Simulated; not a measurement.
An input for TiS2 on TiSe2 (TiSe2 octahedral (1T); TiS2 octahedral (1T); facing atoms over hollows or bridges; layers strained to one cell):

Input:
```yaml
crystal:
  lattice:
    - [3.482973049, 0.0, 0.0]
    - [-1.741486525, 3.016343143, 0.0]
    - [0.0, 0.0, 27.06]
  atoms:
    - { symbol: Se, position: [0.6666667, 0.3333333, 0.3325942] }
    - { symbol: Ti, position: [0.0, 0.0, 0.3898744] }
    - { symbol: Se, position: [0.3333333, 0.6666667, 0.4471545] }
    - { symbol: S, position: [0.6666667, 0.3333333, 0.5617147] }
    - { symbol: Ti, position: [0.3333333, 0.6666667, 0.6145602] }
    - { symbol: S, position: [0.0, 0.0, 0.6674058] }
  symmetry: { detect: true }
basis:
  ecutwfc: 420
  ecutrho_ratio: 4
  xc_grid: 2
kpoints:
  mp_grid: { grid: [15, 15, 1] }
hamiltonian:
  xc: pbe
  dispersion: none
  pseudopotentials: { kind: paw }
scf:
  n_extra_bands: 17
  occupations: { method: fermi_dirac, width: 0.05 }
output:
  forces: true
  eigenstates:
    kpoints:
      - [0.0, 0.0, 0]
      - [0.333333, 0.333333, 0]
      - [-0.5, 0.0, 0]
      - [0.166667, 0.166667, 0]
    e_range: [-3, 3.5]
    localisation: true
efield:
  axis: 3
  dipole_correction: true
relax:
  f_tol: 0.012
  max_steps: 80
```

The numbers are results of PBE (plane waves to 420 eV, PAW), not measurements. No spin–orbit coupling; the runs are not spin-polarised. Its k-point mesh 15×15×1, Fermi–Dirac width 0.05 eV. A dipole correction is on.

Question: What does the end of the output print (band table and long remarks left out, numbers rounded to eight decimals)?

Answer: 
```
SCF converged after 8 iterations
Free energy (F): -17748.864092 eV
Harris-Foulkes:  -17748.864092 eV  (|F-HF|=1.58e-9)
Internal energy: -17748.854065 eV  (E = F + TS)
E sigma→0 (E₀):  -17748.859078 eV
Entropy (-TS):   -0.010027 eV (-1.671 meV/atom)
Fermi energy:    0.626665 eV
Dipole field:    D = -0.016785 V/Å  (p = -0.026371 e·Å, saw-weighted, corrected)
Work function:   Φ+ = 5.7703 eV   Φ− = 5.3161 eV
Levels:          The Fermi level and band energies are counted from a zero that moves with the ramp; work functions are not
--- Per-component energies (eV) ---
  E_band       = -1703.993395
  E_kinetic    = 992.604280
  E_local      = -65087.530009  (includes V_loc(G=0)·N_el)
  E_nonlocal   = -1122.658656
  E_hartree    = 32019.927313
  E_xc         = -598.511119
  E_vxc        = -616.209299  (∫ρ·V_xc dr)
  E_paw        = -7115.480771  (= ΣΔE_a)
  E_vpaw       = 91.018758  (= ΣTr[D̂ρ^β])
  E_aug_tail   = -0.000951  (compensation charges beyond the density's cutoff)
  E_efield     = 0.000221  (sawtooth field / dipole correction)
  E_vefield    = -1.071042  (∫n·V_field dr)
  E_ewald      = 23162.795628
  E_smearing   = -0.010027  (= −TS)
  E_closure    = 0.000000  (closes the sum)
  Σ components = -17748.864092   (vs F -17748.864092, Δ=0.00e0)
--- Forces (eV/Å), atoms counted from 1 ---
  atom   1  Se    0.00000000     0.00000000    -0.00094127
  atom   2  Ti     0.00000000     0.00000000     0.00330677
  atom   3  Se     0.00000000    0.00000000    -0.00296346
  atom   4  S      0.00000000    0.00000000     0.00074186
  atom   5  Ti    0.00000000     0.00000000    -0.00123842
  atom   6  S     0.00000000     0.00000000     0.00109990
  max |Σ_I F_I| component: 5.36e-6 eV/Å
--- Relaxed structure (6 steps of the walk, 6 accepted, 0 SCFs on fresh bases) ---
  F+E_penalty+E_count = -17748.86409166 eV   max|allowed force component| = 3.306e-3 eV/Å
  atoms:
    - { symbol: Se, position: [0.66666667, 0.33333333, 0.31852647] }
    - { symbol: Ti, position: [0.0, 0.0, 0.37679189] }
    - { symbol: Se, position: [0.33333333, 0.66666667, 0.43483309] }
    - { symbol: S, position: [0.66666667, 0.33333333, 0.57625267] }
    - { symbol: Ti, position: [0.33333333, 0.66666667, 0.62780518] }
    - { symbol: S, position: [0.0, 0.0, 0.67909449] }
```

Cost: very roughly 90 core-seconds.
